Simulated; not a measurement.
A self-consistent single point of ZnGa2O4 (Fd-3m, 14 atoms in the cell) with the unnamed code.

Method: PBE, PAW files (plane waves; the unnamed code).

The change in words: lattice scaled by 0.985. Reference geometry:
```xyz
14
Lattice="0.0000 4.1762 4.1762 4.1762 0.0000 4.1762 4.1762 4.1762 0.0000" Properties=species:S:1:pos:R:3 pbc="T T T"
Zn     0.0000     0.0000     0.0000
Zn     2.0881     2.0881     2.0881
Ga     3.1322     5.2203     3.1322
Ga     5.2203     3.1322     3.1322
Ga     3.1322     3.1322     5.2203
Ga     5.2203     5.2203     5.2203
O      5.1201     3.2324     5.1201
O      7.2082     5.3205     5.3205
O      5.1201     5.1201     3.2324
O      5.3205     7.2082     5.3205
O      3.2324     3.2324     3.2324
O      7.2082     7.2082     7.2082
O      3.2324     5.1201     5.1201
O      5.3205     5.3205     7.2082
```

Reference input (self-consistent single point, DFT, PBE, plane waves, PAW files): basis.ecutwfc = 420 eV; kpoints.mp_grid.grid = 6 6 6; hamiltonian.xc = pbe; hamiltonian.pseudopotentials = {kind: paw} (the program's default PAW files); scf.occupations.method = gaussian; scf.occupations.width = 0.01 eV. This run's input differs from it in these lines:

```diff
@@ -3,5 +3,5 @@
   lattice:
-    - [0.00000000, 4.17624500, 4.17624500]
-    - [4.17624500, 0.00000000, 4.17624500]
-    - [4.17624500, 4.17624500, 0.00000000]
+    - [0.00000000, 4.11360100, 4.11360100]
+    - [4.11360100, 0.00000000, 4.11360100]
+    - [4.11360100, 4.11360100, 0.00000000]
   atoms:
```

Output, abridged:

```
SCF iter   1: F=—  HF=-26317.242232 eV  |F-HF|=—  |Δ(HF+E_count)|=         —  Δρ=1.24e-1  dr2=1.04e1  ethr=3.10e-3  ⟨swp⟩=5.9  Hψ=4403  notcnv=0  defer=26
all-band conjugate gradients solve this SCF's bands
preconditioner: auto → Resta (q_TF=auto, 2.676 Å⁻¹)
SCF iter   2: F=—  HF=-26314.579418 eV  |F-HF|=—  |Δ(HF+E_count)|=    2.66e0  Δρ=4.90e-2  dr2=1.69e0  ethr=3.10e-3  ⟨swp⟩=2.2  Hψ=2403  notcnv=0  defer=97
   [... lines left out ...]
SCF iter   7: F=—  HF=-26313.909865 eV  |F-HF|=—  |Δ(HF+E_count)|=   2.52e-4  Δρ=5.90e-4  dr2=3.16e-4  ethr=8.43e-7  ⟨swp⟩=2.0  Hψ=2114  notcnv=0  defer=97
SCF iter   8: F=—  HF=-26313.910114 eV  |F-HF|=—  |Δ(HF+E_count)|=   2.49e-4  Δρ=1.34e-4  dr2=1.51e-5  ethr=2.55e-7  ⟨swp⟩=2.1  Hψ=2101  notcnv=0  defer=97
SCF iter   9: F=—  HF=-26313.910045 eV  |F-HF|=—  |Δ(HF+E_count)|=   6.89e-5  Δρ=3.41e-5  dr2=1.09e-6  ethr=1.22e-8  ⟨swp⟩=2.0  Hψ=1623  notcnv=0  defer=97
SCF iter  10: F=-26313.910047 eV  HF=-26313.910047 eV  |F-HF|=6.71e-8  |Δ(HF+E_count)|=   1.66e-6  Δρ=7.93e-6  dr2=5.28e-8  ethr=8.06e-11  ⟨swp⟩=10.4  Hψ=6342  notcnv=0
SCF 1 converged in 10 iterations: F = -26313.910047 eV  dr2 = 5.28e-8
Free energy (F): -26313.910047 eV
Internal energy: -26313.910047 eV  (E = F + TS)
E sigma→0 (E₀):  -26313.910047 eV
Fermi energy:    10.286020 eV
--- Forces (eV/Å), atoms counted from 1 ---
  atom   1  Zn    -0.00000000    -0.00000000    -0.00000000
  atom   2  Zn     0.00000000    -0.00000000     0.00000000
  atom   3  Ga    -0.00000000     0.00000000    -0.00000000
  atom   4  Ga    -0.00000000     0.00000000     0.00000000
  atom   5  Ga    -0.00000000     0.00000000     0.00000000
  atom   6  Ga    -0.00000000     0.00000000    -0.00000000
  atom   7  O      0.34250756    -0.34250756     0.34250756
  atom   8  O      0.34250756    -0.34250756    -0.34250756
  atom   9  O      0.34250756     0.34250756    -0.34250756
   [... lines left out ...]
  atom  14  O     -0.34250756    -0.34250756     0.34250756
--- Stress (GPa, compression-positive) ---
       17.089106      -0.000000       0.000000
       -0.000000      17.089106      -0.000000
        0.000000      -0.000000      17.089106
  P = ⅓ Tr σ = 17.0891 GPa (170.891 kbar)
  The stress holds the Pulay correction. Without it, at fixed plane waves, as pw.x and ABINIT print it: P = 16.5894 GPa
```

The run converged in 10 iterations. Against the reference run the free energy rises by 33.8 meV/atom, the pressure goes from 6.82 to 17.09 GPa, the largest force goes from 0.330 to 0.593 eV/Å and the gap on the mesh goes from 2.593 to 2.923 eV.

The starting cell has typed, rounded lattice constants, without a prior relaxation at this level. Its lattice was rescaled by a random factor within 2.5 % of one. For this run, on top of that: lattice scaled by 0.985. The unnamed code's pressure includes its estimate of the finite-basis (Pulay) stress.

Keys are those of the unnamed code.
